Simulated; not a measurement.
# NiS2 under a change: isotropic strain +2.03 %

The parent structure is NiS2 (space group Pnnm, No. 58; a = 4.523 Å, b = 5.488 Å, c = 3.481 Å; non-magnetic; a cell from a computed database, its experimental status unchecked).

It is then changed as follows: an isotropic linear strain of +2.03 %; the atoms relax in the strained cell.

Computed with an electronic-structure code, PBEsol, PAW, cutoff 420 eV, no spin-orbit coupling. k-mesh 10×9×13 (Γ-centred); smearing 0.05 eV (Fermi–Dirac).

```json
[
 {"quantity": "volume per atom", "base": "14.40 Å³", "changed": "15.29 Å³", "shift": "+0.89 Å³"},
 {"quantity": "space group", "base": "Pnnm (No. 58)", "changed": "Pnnm (No. 58)", "shift": "–"},
 {"quantity": "shortest interatomic distance", "base": "2.099 Å", "changed": "2.118 Å", "shift": "+0.019 Å"},
 {"quantity": "energy relative to the base (free energy F)", "base": "0 meV/atom", "changed": "+20 meV/atom", "shift": "+20 meV/atom"},
 {"quantity": "pressure (mean of the normal stresses, compression positive)", "base": "0.0 GPa", "changed": "-6.6 GPa", "shift": "-6.6 GPa"},
 {"quantity": "band gap", "base": "zero", "changed": "zero", "shift": "–"}
]
```

Stability against distortions was not tested. Seeded moments were not kept for the base. All final runs are without spin polarisation. NiS2 has a high density of states at the Fermi level and may be magnetic at this level.
